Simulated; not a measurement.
Strongest site found for Cl on several surfaces, against ½ Cl2(g).

Host crystals: rock-salt TiC, a metal or without a clear band gap; anatase TiO2, with a band gap (PBE, PBE, scalar-relativistic without spin-orbit coupling).

Method: PBE (plane waves to 420 eV, PAW).

Counted are starts at which the adsorbate stayed whole and on top. Thin slabs; no dispersion, zero-point or thermal terms; negative values mean binding. Coverages differ: neighbouring Cl atoms are only 2.8 to 3.1 Å apart on TiC, Pd and Ti, and along rows on Pt, and their repulsion weakens the binding there.

| surface, area an adsorbate | bonded to | E_ads (eV) | shortest bond to the host (Å) |
|---|---|---|---|
| rock-salt TiC (100) (C + Ti on top), 9 Å² | Ti | -0.36 | 2.32 |
| fcc Au (111), 30 Å² | 3 Au | -0.89 | 2.68 |
| anatase TiO2 (101) (O on top), 40 Å² | Ti | 0.91 | 2.42 |
| hcp Ru (0001), 26 Å² | 3 Ru | -2.32 | 2.49 |
| fcc Pd (111), 7 Å² | Pd | ? | 2.32 |
| fcc Cu (111), 23 Å² | 3 Cu | ? | 2.39 |
| fcc Cu (100), 26 Å² | 4 Cu | ? | 2.48 |
| fcc Pt (111), 14 Å² | Pt | ? | 2.30 |
| hcp Ti (0001), 7 Å² | 3 Ti | -2.89 | ? |

### Question
Complete the blanks.

### Answer

- fcc Pd (111), 7 Å², E_ads (eV): -0.12
- fcc Cu (111), 23 Å², E_ads (eV): -1.74
- fcc Cu (100), 26 Å², E_ads (eV): -1.96
- fcc Pt (111), 14 Å², E_ads (eV): -0.74
- hcp Ti (0001), 7 Å², shortest bond to the host (Å): 2.41
